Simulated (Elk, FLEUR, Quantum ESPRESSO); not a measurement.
**One structure in several programs: Gd3TlC (Pm-3m, 5 atoms in the cell)**

Self-consistent single point.

```xyz
5
Lattice="4.8824 0.0000 0.0000 0.0000 4.8824 0.0000 0.0000 0.0000 4.8824" Properties=species:S:1:pos:R:3 pbc="T T T"
Gd     2.4412     0.0000     0.0000
Gd     0.0000     2.4412     0.0000
Gd     0.0000     0.0000     2.4412
Tl     2.4412     2.4412     2.4412
C      0.0000     0.0000     0.0000
```
Moments meant for the start (each program seeds them in its own way; μB, in the order of the atoms Gd Gd Gd Tl C): 7.0 7.0 7.0 0.0 0.0.

All programs got the same cell, k-point mesh and kind of occupations, and the same starting moments (in Quantum ESPRESSO's words: occupations = smearing; smearing = gauss; degauss = 0.0073499 Ry; nspin = 2; K_POINTS = automatic 5 5 5 0 0 0); potentials, basis and cutoffs are each program's usual ones.

```csv
code,model,size of the net moment (μB/atom),cutoff
Quantum ESPRESSO,"PBEsol, SSSP 1.1.2 efficiency (PBE) pseudopotentials",3.00,50 Ry
FLEUR,"PBEsol, all-electron FLAPW (FLEUR), scalar-relativistic valence",4.25,Kmax 3.9 1/bohr
Elk,"PBEsol, all-electron FP-LAPW, Elk's shipped species files, default APW+lo basis",4.26,default
```

The net moments differ, which can mean other magnetic states; other values may part for that reason too.

The spread over the programs that give each value: size of the net moment within 1.26 μB/atom.

The starting cell comes from a database of computed structures (which also holds hypothetical and non-ambient phases and stackings), without a prior relaxation at this level. Its lattice was rescaled by a random factor within 2.5 % of one. On Quantum ESPRESSO's run: Spin-orbit coupling is off. The magnetic order is the one reached from the typed start; others were not searched systematically. With U or open f shells several self-consistent states can exist. The f electrons are in the valence without U or exact exchange, which can misplace them near the Fermi level. Spin-orbit terms, which matter for f shells, are left out. In the base run, with a pressure of about 4 GPa the cell is away from its equilibrium volume at this level.

### Question
Why do the programs differ, and what cannot be compared?

### Answer
The net moments differ mainly because the runs ended in different spin states, though all started alike. Quantum ESPRESSO's run has about 6.3 μB on each Gd and −0.6 μB on both Tl and C, opposed to Gd. FLEUR and Elk have about 7.0 μB on each Gd and only about −0.1 μB or less in size on Tl and C. Quantum ESPRESSO's 3.00 μB/atom is therefore not to be read as the moment of the same state, nor as that of the ground state: no other start was tried. Whether its potentials favour this state or the run merely got caught in it is not settled by these runs. The zero of total energies and Fermi levels follows the potentials and each program's conventions, so they are not compared here. FLEUR and Elk treat all electrons, but the usual bases taken here (sphere radii, linearisation, local orbitals, empty states) were not tested for convergence, so the values are no reference for the others. Site moments depend on each program's spheres or projections; the total moment of the cell does not.

Left out of this page: unnamed code (with a known weakness of the program).
